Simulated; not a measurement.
Step 2 of the relaxation of Cl interstitial in hcp Os, charge 0: positions (Å) and forces (eV/Å). Method: PBE, PAW (plane waves to 420 eV). 4×4×4 shifted k-points, no spin polarisation. The relaxation began from host sites. No random moves were made, so the site's symmetry is held. Other starts of this defect can end lower.

```
49
Lattice="8.2627 0.0000 0.0000 0.0000 9.5409 0.0000 0.0000 0.0000 8.6930" Properties=species:S:1:pos:R:3:forces:R:3 pbc="T T T"
Os    -0.0396     1.6126     1.1023    0.1605   -0.0591    0.0840
Os    -0.0001     3.1817     3.2618   -0.1529    0.1217    0.0737
Os     1.3679     0.8004     3.2948   -0.0365   -0.0054   -0.3116
Os     1.3747     3.9823     1.0897   -0.0187    0.0215   -0.0433
Os    -0.0168     1.6001     5.4006   -0.2569    0.1962   -0.4970
Os    -0.0023     3.1876     7.6022   -0.1151   -0.1626   -0.0132
Os     1.2263     0.8825     7.5095   -1.2993    0.8353   -0.2381
Os     1.3747     3.9749     5.4301   -0.0816    0.1744   -0.1349
Os    -0.0023     6.3533     1.0907   -0.1151    0.1626    0.0132
Os    -0.0168     7.9409     3.2923   -0.2569   -0.1962    0.4970
Os     1.3747     5.5660     3.2629   -0.0816   -0.1744    0.1349
Os     1.2263     8.6584     1.1835   -1.2993   -0.8353    0.2381
Os    -0.0001     6.3592     5.4312   -0.1529   -0.1217   -0.0737
Os    -0.0396     7.9284     7.5906    0.1605    0.0591   -0.0840
Os     1.3747     5.5586     7.6032   -0.0187   -0.0215    0.0433
Os     1.3679     8.7406     5.3981   -0.0365    0.0054    0.3116
Os     2.7542     1.7631     1.1837    0.0000    1.6734    0.2376
Os     2.7542     3.2020     3.2929    0.0000    0.3883    0.4729
Os     4.1406     0.8004     3.2948    0.0365   -0.0054   -0.3116
Os     4.1337     3.9823     1.0897    0.0187    0.0215   -0.0433
Os     2.7542     1.6007     5.3983    0.0000    0.0734    0.3078
Os     2.7542     3.2239     7.5903    0.0000   -0.1720   -0.1101
Os     4.2821     0.8825     7.5095    1.2993    0.8353   -0.2381
Os     4.1337     3.9749     5.4301    0.0816    0.1744   -0.1349
Os     2.7542     6.3171     1.1027    0.0000    0.1720    0.1101
Os     2.7542     7.9402     3.2946    0.0000   -0.0734   -0.3078
Os     4.1337     5.5660     3.2629    0.0816   -0.1744    0.1349
Os     4.2821     8.6584     1.1835    1.2993   -0.8353    0.2381
Os     2.7542     6.3389     5.4001    0.0000   -0.3883   -0.4729
Os     2.7542     7.7779     7.5093    0.0000   -1.6734   -0.2376
Os     4.1337     5.5586     7.6032    0.0187   -0.0215    0.0433
Os     4.1406     8.7406     5.3981    0.0365    0.0054    0.3116
Os     5.5481     1.6126     1.1023   -0.1605   -0.0591    0.0840
Os     5.5085     3.1817     3.2618    0.1529    0.1217    0.0737
Os     6.8856     0.7935     3.2639    0.0000    0.1456    0.1064
Os     6.8856     3.9772     1.0888    0.0000   -0.1040   -0.0189
Os     5.5253     1.6001     5.4006    0.2569    0.1962   -0.4970
Os     5.5108     3.1876     7.6022    0.1151   -0.1626   -0.0132
Os     6.8856     0.7956     7.6016    0.0000    0.2138    0.0582
Os     6.8856     3.9780     5.4313    0.0000    0.0737   -0.0458
Os     5.5108     6.3533     1.0907    0.1151    0.1626    0.0132
Os     5.5253     7.9409     3.2923    0.2569   -0.1962    0.4970
Os     6.8856     5.5630     3.2616    0.0000   -0.0737    0.0458
Os     6.8856     8.7454     1.0913    0.0000   -0.2138   -0.0582
Os     5.5085     6.3592     5.4312    0.1529   -0.1217   -0.0737
Os     5.5481     7.9284     7.5906   -0.1605    0.0591   -0.0840
Os     6.8856     5.5637     7.6042    0.0000    0.1040    0.0189
Os     6.8856     8.7474     5.4291    0.0000   -0.1456   -0.1064
Cl     2.7542     0.0000     0.0000    0.0000    0.0000    0.0000
```

The cell's energy here lies 0.43 eV above the relaxed end, reached after 6 steps.
